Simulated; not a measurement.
Base system: MgF2 in the rutile structure (space group P4_2/mnm, No. 136; a = 4.639 Å, c = 3.062 Å). Axes: x, y, z lie along a, b, c of the conventional cell.

Method: PBEsol (plane waves to 420 eV, PAW, no spin-orbit coupling).

It is then changed as follows: tensor shear ε_yz = +0.80 % (engineering shear γ = 0.0160); the atoms relax in the strained cell.

Estimate the effect on the stress.

The stress (xx, yy, zz, yz, xz, xy; compression positive) is (0.01, 0.01, 0.00, -0.83, 0.00, 0.00) GPa.

Estimate the effect on the electron mass.

The electron mass amounts to 0.53 mₑ along x, 0.53 mₑ along y, 0.51 mₑ along z (at Γ).

The levels and masses belong to the bands next to the band gap. Effective masses come from finite differences of ±0.01 Å⁻¹. No phonon test of stability was made. The base started in Pnnm and relaxed to P4_2/mnm at this level.

The program is a code for electronic structure.
